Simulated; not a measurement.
Base system: Yb in the fcc (Cu type) structure (space group Fm-3m, No. 225; a = 5.067 Å; relaxed with 0.1 eV smearing). Axes: x, y, z lie along the cube axes.

Level of theory: PBEsol, spin-orbit coupling left out, earlier PAW set.

Strains are applied to the cell and any free atomic positions relax; under biaxial strain the out-of-plane vector relaxes too.

One change was made to it. Results:

```csv
quantity,base,after
"pressure (mean of the normal stresses, compression positive)",0.0 GPa,0.6 GPa
energy relative to the base (free energy F),0 meV/atom,+2.0 meV/atom
shortest interatomic distance,3.583 Å,3.533 Å
```

Problem. What was done to the base?
A) biaxial strain +1.48 %, plane normal [111], relaxed out of plane
B) isotropic strain −0.96 %
C) uniaxial strain ε_yy = −2.84 %
D) strain tensor (xx, yy, zz, yz, xz, xy) = (+0.61, +2.65, −0.83, +0.93, +0.43, −0.06) %
E) biaxial strain −2.00 %, plane normal [001], relaxed out of plane

Solution. C, uniaxial strain ε_yy = −2.84 %. For comparison, the shortest interatomic distance in the other runs: isotropic strain −0.96 % gives 3.549 Å; biaxial strain +1.48 %, plane normal [111], relaxed out of plane gives 3.596 Å; biaxial strain −2.00 %, plane normal [001], relaxed out of plane gives 3.512 Å; strain tensor (xx, yy, zz, yz, xz, xy) = (+0.61, +2.65, −0.83, +0.93, +0.43, −0.06) % gives 3.564 Å.

The state of the 4f shell was not checked for lower solutions. Stability against distortions was not tested. Starting moments died away, wholly or in part, for the base; another magnetic solution may exist. All final runs are without spin polarisation.
